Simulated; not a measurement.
Start from BeTe in the zinc blende structure (space group F-43m, No. 216).

```
BeTe
1.0
    0.00000     2.80228     2.80228
    2.80228     0.00000     2.80228
    2.80228     2.80228     0.00000
Te Be
1 1
Cartesian
  4.20343   4.20343   4.20343
  0.00000   0.00000   0.00000
```

Levels (PAW, earlier PAW set): PBEsol (420 eV, no SOC); HSE06 (420 eV, spin-orbit coupling left out).

The geometry is relaxed with PBEsol.

* **PBEsol lowest conduction level above the VBM at special points**: X 1.84 eV; K 2.61 eV; U 2.61 eV; Γ 3.61 eV

Question: Predict the lowest conduction level above the VBM at special points from HSE06.

Answer: The lowest conduction level above the VBM at special points becomes X 2.62 eV; K 3.41 eV; U 3.41 eV; Γ 4.46 eV (PBEsol: X 1.84 eV; K 2.61 eV; U 2.61 eV; Γ 3.61 eV).

Single points use the geometry relaxed with PBEsol. HSE06 was sampled on its mesh, a few special points and the semilocal edge points, so its gap is an upper bound. The levels and masses belong to the bands next to the band gap. No phonon test of stability was made.
